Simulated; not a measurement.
Consider YN in the rock salt structure (space group Fm-3m, No. 225; a = 4.856 Å). Axes: x, y, z lie along the cube axes.

Method: PBEsol/PAW, no spin-orbit coupling.

The change: the cell is stretched by 0.50 % along z with no lateral relaxation, atoms relaxed at fixed cell.

**Question.** Predict the stress tensor and what it implies for the stiffness.

**Answer.** Stress of the strained cell less that of the base (GPa, compression positive):
```
  -0.41    0.00    0.00
   0.00   -0.41    0.00
   0.00    0.00   -1.69
```

Then −Δσ_ii/ε with ε = 0.0050 gives relaxed-ion elastic constants: C33 ≈ 337 GPa, C13 ≈ 82 GPa and C23 ≈ 82 GPa.

Stability against distortions was not tested.
